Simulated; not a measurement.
## MgO: alloy series

Take MgO in the rock salt structure (space group Fm-3m, No. 225; a = 4.214 Å) as the base.

The other end (x = 1) is CaO in the rock salt structure (space group Fm-3m, No. 225): 13.54 Å³/atom, gap 3.54 eV.

Ca replaces a fraction x of Mg; each row is one arrangement (x, atoms in the cell, starting space group or random), fully relaxed.

Method: DFT with PBEsol, PAW potentials and a 420 eV plane-wave cutoff, scalar-relativistic without spin-orbit coupling.

Notes on the quantities. gap character: in this cell's own zone, which can be folded.

| case | gap character | density | mixing energy |
|---|---|---|---|
| base | direct at Γ | 3.58 g/cm³ | – |
| x(Ca) = 0.25, 8 atoms, R-3m | direct at Γ | 3.54 g/cm³ | ? |
| x(Ca) = 0.25, 8 atoms, P4/mmm | direct at Γ | 3.46 g/cm³ | +98 meV/atom |
| x(Ca) = 0.5, 8 atoms, Pmmn | direct at Γ | 3.48 g/cm³ | ? |
| x(Ca) = 0.5, 8 atoms, I4_1/amd | direct at Γ | 3.45 g/cm³ | ? |
| x(Ca) = 0.5, 4 atoms, R-3m | direct at Γ | 3.51 g/cm³ | +77 meV/atom |
| x(Ca) = 0.667, 6 atoms, Immm | indirect, Γ → X | 3.45 g/cm³ | +80 meV/atom |
| x(Ca) = 0.75, 8 atoms, Pm-3m | direct at Γ | 3.41 g/cm³ | ? |

**Question.** Some entries are withheld; estimate them.

**Answer.** 
- x(Ca) = 0.25, 8 atoms, R-3m, mixing energy: +62 meV/atom
- x(Ca) = 0.5, 8 atoms, Pmmn, mixing energy: +79 meV/atom
- x(Ca) = 0.5, 8 atoms, I4_1/amd, mixing energy: +95 meV/atom
- x(Ca) = 0.75, 8 atoms, Pm-3m, mixing energy: +96 meV/atom

These are small ordered cells, not random alloys; other orderings at the same x differ. Stability against distortions was not tested. k-point labels follow each cell's own Brillouin zone.
